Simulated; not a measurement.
Given:

End structure of the (100) surface of silicon, 2 pairs of surface atoms bonded, Cl on 3 of 4 dangling bonds, none on a paired Si at depth 0.0 Å (bottom of the slab: built like the top, H on every dangling bond, free):

```xyz
47
Lattice="7.7357 0.0000 0.0000 0.0000 7.7357 0.0000 0.0000 0.0000 32.0000" Properties=species:S:1:pos:R:3 pbc="T T T"
Si    -0.0002     0.7254     9.6769
Si    -0.0002     3.1421     9.6771
Si     3.8681     0.7254     9.6769
Si     3.8681     3.1421     9.6771
Si     1.9339     3.7644    10.8939
Si     1.9339     0.1027    10.8935
Si     5.8018     3.7650    10.8946
Si     5.8018     0.1029    10.8945
Si     1.9339     1.9333    12.3807
Si     1.9339     5.8015    12.1561
Si     5.8018     1.9340    12.3811
Si     5.8018     5.8020    12.1575
Si     3.8672     5.8016    13.5713
Si     3.8678     1.9339    13.6993
Si     0.0007     5.8016    13.5713
Si     0.0001     1.9339    13.6993
Si     3.8679     3.8679    15.0039
Si     3.8679     0.0000    15.0039
Si     0.0000     3.8679    15.0039
Si     0.0000     0.0000    15.0039
Si     5.8018     0.0000    16.3714
Si     5.8018     3.8679    16.3714
Si     1.9339     0.0000    16.3714
Si     1.9339     3.8679    16.3714
Si     5.8018     5.8015    17.7963
Si     5.8018     1.9327    17.6778
Si     1.9339     5.8030    17.7970
Si     1.9339     1.9360    17.6853
Si    -0.0009     1.9373    19.0092
Si    -0.0003     5.8074    19.2050
Si     3.8687     1.9373    19.0092
Si     3.8682     5.8074    19.2050
Si    -0.0027     0.0893    20.4827
Si     0.0018     3.7909    20.4805
Si     3.8705     0.0893    20.4827
Si     3.8661     3.7909    20.4805
Si     1.9339     3.1325    21.6484
Si     1.9339     0.7246    21.6886
Si     5.8018     3.1564    21.6904
Si     5.8018     0.7243    21.6963
H     -0.0007     0.1944     8.2706
H     -0.0004     3.6732     8.2708
H      3.8686     0.1944     8.2706
H      3.8682     3.6732     8.2708
Cl     1.9339    -0.0133    23.6346
Cl     5.8018     3.8541    23.6486
Cl     5.8018     0.0323    23.6526
```

Slab: 47 atoms, 15.8 Å thick at the start with caps and adatoms; k 4x4x1, smearing 0.025 eV, dipole-corrected; 8 atoms held, the rest relaxed; held to the start's symmetry, so lower structures may exist; spin-polarised, ending with about 1.0 μB a cell; orders that need a larger cell were not tried, no spin-orbit, no U. It is one candidate, not shown to be the stable structure of the face.

Problem. Estimate the highest filled level below the top vacuum level that PBE returns for this input.

Solution. 5.64 eV

Problem. What is the computed gap of the slab on its k-mesh (PBE)?

Solution. 0.40 eV
